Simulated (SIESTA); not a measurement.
Input and output of a self-consistent single point for KF (Fm-3m, 2 atoms in the cell) (SIESTA)

Level of theory: GGA PBE, numerical atomic orbitals TZP, PseudoDojo PBE standard norm-conserving potentials (rewritten from UPF to PSML) (SIESTA).

Input as run:

```
# files in the folder: K.psml F.psml (PseudoDojo PBE standard)
SystemName  KF
SystemLabel KF

NumberOfAtoms                2
NumberOfSpecies              2
%block ChemicalSpeciesLabel
  1 19 K
  2 9 F
%endblock ChemicalSpeciesLabel
LatticeConstant              1.0 Bohr
%block LatticeVectors
     0.000000000    5.080292470    5.080292470
     5.080292470    0.000000000    5.080292470
     5.080292470    5.080292470    0.000000000
%endblock LatticeVectors
AtomicCoordinatesFormat      Ang
%block AtomicCoordinatesAndAtomicSpecies
     0.000000000    0.000000000    0.000000000  1
     2.688375000    2.688375000    2.688375000  2
%endblock AtomicCoordinatesAndAtomicSpecies

XC.functional                GGA
XC.authors                   PBE
PAO.BasisSize                TZP
PAO.EnergyShift              0.01 Ry
MeshCutoff                   300 Ry
%block kgrid.MonkhorstPack
    8   0   0  0.0
    0   8   0  0.0
    0   0   8  0.0
%endblock kgrid.MonkhorstPack
OccupationFunction           FD
ElectronicTemperature        50.0 meV

MaxSCFIterations             150
SCF.Mixer.Method             Broyden
SCF.Mixer.Weight             0.2
SCF.Mixer.History            6
SCF.DM.Tolerance             1.0E-05
Diag.ParallelOverK           true
WriteForces                  true
```

The program printed (abridged):

```
reinit: Reading from file input.fdf

reinit: System Name: KF
reinit: System Label: KF

coor:   Atomic-coordinates input format  =     Cartesian coordinates
coor:                                          (in Angstroms)

siesta: Atomic coordinates (Bohr) and species
siesta:      0.00000   0.00000   0.00000  1        1
siesta:      5.08029   5.08029   5.08029  2        2

siesta: System type = bulk

initatomlists: Number of atoms, orbitals, and projectors:      2    27    31

siesta: ******************** Simulation parameters ****************************
redata: Spin configuration                          = none
redata: Time-Reversal Symmetry                      = T
redata: Number of Atomic Species                    =        2
redata: Mesh Cutoff                                 =   300.0000 Ry
redata: Net charge of the system                    =     0.0000 |e|
redata: Min. number of SCF Iter                     =        0
redata: Max. number of SCF Iter                     =      150
redata: SCF convergence failure will abort job
redata: SCF mix quantity                            = Hamiltonian
redata: Mix DM or H after convergence               =   F
redata: Recompute H after scf cycle                 =   F
redata: Mix DM in first SCF step                    =   T
redata: No kicks to SCF
redata: DM Mixing Weight for Kicks                  =     0.5000
redata: Require Harris convergence for SCF          =   F
redata: Harris energy tolerance for SCF             =     0.000100 eV
redata: Require DM convergence for SCF              =   T
redata: DM tolerance for SCF                        =     0.000010
redata: Require EDM convergence for SCF             =   F
redata: EDM tolerance for SCF                       =     0.001000 eV
redata: Require H convergence for SCF               =   T
redata: Hamiltonian tolerance for SCF               =     0.001000 eV
redata: Require (free) Energy convergence for SCF   =   F
redata: (free) Energy tolerance for SCF             =     0.000100 eV
redata: Using DFT-D3 dispersion                     =   F
redata: Using Saved Data (generic)                  =   F
redata: Method of Calculation                       = Diagonalization
redata: Electronic Temperature                      =   580.2259 K
redata: Number of TDED substeps                     =        3
redata: Dynamics option                             = Single-point calculation
redata: Save all siesta data in one NC              =   F
redata: ***********************************************************************

%block SCF.Mixers
  Broyden
%endblock SCF.Mixers

%block SCF.Mixer.Broyden
  # Mixing method
  method broyden

  # Mixing options
  weight 0.2000
  weight.linear 0.2000
  weight.prime 0.2000
  history 6
%endblock SCF.Mixer.Broyden

DM_history_depth set to one: no extrapolation allowed by default for geometry relaxation
Size of DM history Fstack: 1
Total number of electrons:    16.000000
Total ionic charge:    16.000000

* ProcessorY, Blocksize:    1  28

* Orbital distribution balance (max,min):    27    27

k-point displ. along   1 input, could be:     0.00    0.50
k-point displ. along   2 input, could be:     0.00    0.50
k-point displ. along   3 input, could be:     0.00    0.50
 Kpoints in:          320 . Kpoints trimmed:          296

siesta: k-grid: Number of k-points = 296
siesta: k-points from Monkhorst-Pack grid
siesta: k-cutoff (effective) =    15.208 Ang
siesta: k-point supercell and displacements
siesta: k-grid:     8     0     0      0.000
siesta: k-grid:     0     8     0      0.000
siesta: k-grid:     0     0     8      0.000

diag: Algorithm                                     = D&C
diag: Parallel over k                               =   F
diag: Use parallel 2D distribution                  =   F
diag: Parallel block-size                           = 28
diag: Parallel distribution                         =     1 x     1
diag: Used triangular part                          = Lower
diag: Absolute tolerance                            =  0.100E-15
diag: Orthogonalization factor                      =  0.100E-05
diag: Memory factor                                 =  1.0000

superc: Internal auxiliary supercell:     7 x     7 x     7  =     343
superc: Number of atoms, orbitals, and projectors:    686   9261  10633

                        Single-point calculation

superc: Internal auxiliary supercell:     7 x     7 x     7  =     343
superc: Number of atoms, orbitals, and projectors:    686   9261  10633

outcell: Unit cell vectors (Ang):
        0.000000    2.688375    2.688375
        2.688375    0.000000    2.688375
        2.688375    2.688375    0.000000

outcell: Cell vector modules (Ang)   :    3.801936    3.801936    3.801936
outcell: Cell angles (23,13,12) (deg):     60.0000     60.0000     60.0000
outcell: Cell volume (Ang**3)        :     38.8597
new_DM -- step:     1
Initializing Density Matrix...

Attempting to read DM from file... Failed...
DM filled with atomic data:

InitMesh: MESH = 36 x 36 x 36 = 46656
InitMesh: Mesh cutoff (required, used) =   300.000   371.697 Ry

stepf: Fermi-Dirac step function

        iscf     Eharris(eV)        E_KS(eV)     FreeEng(eV)     dDmax    Ef(eV) dHmax(eV)
   scf:    1    -1488.299119    -1489.271624    -1489.271624  2.410984 -6.491419  7.676184
   scf:    2    -1490.562798    -1489.986129    -1489.986129  0.188419 -7.091957  3.877611
   scf:    3    -1490.331990    -1490.250887    -1490.250887  0.223463 -5.975909  0.677605
   scf:    4    -1490.249065    -1490.257731    -1490.257731  0.237259 -4.404213  0.718873
   scf:    5    -1490.263405    -1490.260708    -1490.260708  0.019735 -4.542542  0.576372
   scf:    6    -1490.264978    -1490.262942    -1490.262942  0.012764 -4.541714  0.435095
   [... 9 lines left out ...]
   scf:   16    -1490.265915    -1490.265915    -1490.265915  0.000018 -4.521972  0.000132
   scf:   17    -1490.265915    -1490.265915    -1490.265915  0.000015 -4.521971  0.000106
   scf:   18    -1490.265915    -1490.265915    -1490.265915  0.000012 -4.521970  0.000085
   scf:   19    -1490.265915    -1490.265915    -1490.265915  0.000010 -4.521970  0.000067
   scf:   20    -1490.265915    -1490.265915    -1490.265915  0.000008 -4.521969  0.000054

SCF Convergence by DM+H criterion
max |DM_out - DM_in|         :     0.0000081328
max |H_out - H_in|      (eV) :     0.0000535316
SCF cycle converged after 20 iterations

Using DM_out to compute the final energy and forces

siesta: E_KS(eV) =            -1490.2659

siesta: E_KS - E_eggbox =     -1490.2659

siesta: Atomic forces (eV/Ang):
     1   -0.000000   -0.000000   -0.000000
     2    0.000000    0.000000    0.000000
   Tot    0.000000    0.000000    0.000000
   Max    0.000000
   Res    0.000000    sqrt( Sum f_i^2 / 3N )
   Max    0.000000    constrained

Stress tensor Voigt[x,y,z,yz,xz,xy] (kbar):       10.04       10.04       10.04       -0.03       -0.03       -0.03
(Free)E + p*V (eV/cell)    -1490.5095
Target enthalpy (eV/cell)    -1490.2659

siesta: Program's energy decomposition (eV):
siesta: Ebs     =      -293.690449
siesta: Eions   =      2638.946611
siesta: Ena     =       695.348809
siesta: Ekin    =       725.964380
siesta: Enl     =        42.694953
siesta: Eso     =         0.000000
siesta: Edftu   =         0.000000
siesta: DEna    =        11.132550
siesta: DUscf   =         0.778166
siesta: DUext   =         0.000000
siesta: Ex      =      -306.818999
siesta: Ec      =       -20.419163
siesta: Exc     =      -327.238162
siesta: Eharris =     -1490.265915
siesta: Etot    =     -1490.265915
siesta: FreeEng =     -1490.265915

siesta: Stress tensor (static) (eV/Ang**3):
siesta:     0.006267   -0.000019   -0.000019
siesta:    -0.000019    0.006267   -0.000019
siesta:    -0.000019   -0.000019    0.006267

siesta: Cell volume =         38.859709 Ang**3

siesta: Pressure (static):
siesta:                Solid            Molecule  Units
siesta:          -0.00006826         -0.00006826  Ry/Bohr**3
siesta:          -0.00626746         -0.00626746  eV/Ang**3
siesta:         -10.04158418        -10.04158569  kBar
```

The run converged in 20 iterations.

The starting cell has typed, rounded lattice constants, without a prior relaxation at this level. Its lattice was rescaled by up to half a per cent. Values carry the incompleteness of an atom-centred basis.

Cost on one core of a shared machine: roughly 50 s.
